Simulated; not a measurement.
Model: beta-cristobalite SiO2(100) with geminal silanols, 2x2 cell, lowest Si atoms H-capped and held; cell 10.3 x 10.3 Å; in-plane lattice constant set by hand; about 5 Å thick over the host's atoms, 20 atoms held. Method: PBE-D3(BJ) (plane waves to 420 eV, PAW). k mesh 1 x 1 x 1. The slab states were run without spin polarisation. Results hold for this slab, coverage and mesh. Energies are static: no zero-point or thermal part. Each state was relaxed from one prepared geometry.

One H2O a cell is brought to the surface left by an earlier step (the surface fragment of GeH4 exchanges a second ligand with a neighbouring O-H group), after H2 has left. Relaxed result near the molecule:

```
atom     x (Å)  y (Å)  z (Å)
------  ------  -----  -----
Si(0)    0.112  0.424  5.717
Si(1)    0.324  5.509  5.686
Si(3)    5.432  5.495  5.765
O(13)    0.520  1.797  4.948
O(18)    4.911  4.261  4.821
O(38)   -1.029  0.714  6.839
H(39)   -1.977  0.495  6.668
O(40)    1.818  5.060  6.079
O(42)   -0.655  5.597  7.010
H(43)   -1.617  5.614  6.801
O(44)    4.103  0.715  6.806
H(45)    3.162  0.493  6.607
O(50)    4.372  5.700  6.973
Ge(a0)   2.917  4.705  7.435
H(a2)    3.326  3.236  7.385
H(a4)    2.436  5.364  8.725
O(c0)    0.472  3.328  8.380
H(c1)   -0.107  4.052  8.060
H(c2)    0.069  2.520  8.018
```

**Question.** What is the adsorption energy against the free H2O and the slab before, and how much of it is dispersion?

**Answer.** -0.50 eV (negative: bound); the D3 term gives -0.15 eV of it. Its closest contacts to the rest of the cell: H(c1)...O(42) 1.95 Å, H(c2)...O(38) 2.42 Å, H(c1)...H(43) 2.51 Å.

The cristobalite slab is an idealised model of a hydroxylated silica surface, not a relaxed bulk phase.
